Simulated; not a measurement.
Start from MgSe in the rock salt structure (space group Fm-3m, No. 225).

```xyz
2
Lattice="0.0000 2.7248 2.7248 2.7248 0.0000 2.7248 2.7248 2.7248 0.0000" Properties=species:S:1:pos:R:3 pbc="T T T"
Mg     0.0000     0.0000     0.0000
Se     2.7248     2.7248     2.7248
```

Cartesian axes are those of the cell as printed.

Calculations: PBEsol (PAW, no SOC).

Before the change:

The shortest interatomic distance is 2.725 Å.

Now apply this change: biaxial strain +1.25 %, plane normal [111], relaxed out of plane (Cartesian); in-plane vectors clamped, the third vector and the atoms free.

Task: What does the calculation give for the energy relative to the base, ratio −ε⊥/ε∥ and shortest interatomic distance after the change?

Result: The energy goes up by 2.6 meV/atom; the ratio −ε⊥/ε∥ is 0.59; the shortest interatomic distance goes up by 0.016 Å (2.725 Å → 2.741 Å).

Stability against distortions was not tested.
